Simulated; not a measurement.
# Response to strain in BaTiO3

The reference is BaTiO3 (space group P4mm, No. 99; a = 3.9851 Å, c = 4.2043 Å). Axes: x, y, z lie along a, b, c of the conventional cell.

Strains are applied to the cell and any free atomic positions relax; under biaxial strain the out-of-plane vector relaxes too; under stress the whole cell relaxes.

Levels (PAW, earlier PAW set): PBE (420 eV, scalar-relativistic without spin-orbit coupling); r2SCAN (500 eV, without spin-orbit coupling).

The base cell above is that of PBE; each level relaxes its own structures.

Notes on the quantities. energy relative to the base: free energy F.

| case | energy relative to the base, PBE | energy relative to the base, r2SCAN |
|---|---|---|
| biaxial strain −0.81 %, plane normal [001], relaxed out of plane | +1.2 meV/atom | +1.5 meV/atom |
| biaxial strain −0.56 %, plane normal [001], relaxed out of plane | +0.6 meV/atom | ? |
| isotropic strain −2.12 % | +23 meV/atom | ? |
| isotropic strain −0.31 % | +0.5 meV/atom | +0.5 meV/atom |
| uniaxial strain ε_xx = +0.43 % | +0.2 meV/atom | +0.2 meV/atom |
| uniaxial strain ε_yy = +4.80 % | +21 meV/atom | +24 meV/atom |
| strain tensor (xx, yy, zz, yz, xz, xy) = (+0.12, −0.20, +0.56, −0.73, −0.37, +0.77) % | +0.4 meV/atom | ? |
| uniaxial stress, 3 GPa compression along z | +4.3 meV/atom | ? |

Q: Some entries are withheld; estimate them.

A: 
- biaxial strain −0.56 %, plane normal [001], relaxed out of plane, energy relative to the base, r2SCAN: +0.7 meV/atom
- isotropic strain −2.12 %, energy relative to the base, r2SCAN: +26 meV/atom
- strain tensor (xx, yy, zz, yz, xz, xy) = (+0.12, −0.20, +0.56, −0.73, −0.37, +0.77) %, energy relative to the base, r2SCAN: +1.1 meV/atom
- uniaxial stress, 3 GPa compression along z, energy relative to the base, r2SCAN: +3.1 meV/atom

The two levels differ by at most about 2.8 meV/atom. They put the cases in the same order but for the general strain tensor, which lies below isotropic strain −0.31 % and biaxial strain −0.56 % in PBE and above both in r2SCAN.

The tetragonal phase is BaTiO3's room-temperature form; its low-temperature ground state is rhombohedral. Symmetry keeps the polarisation along z in every case but the general strain tensor, where the atoms can also move off the z axis. The other energies are therefore those of symmetry-held structures, and a turned polarisation could lie lower, above all under the large stretch along y. All final runs are without spin polarisation.
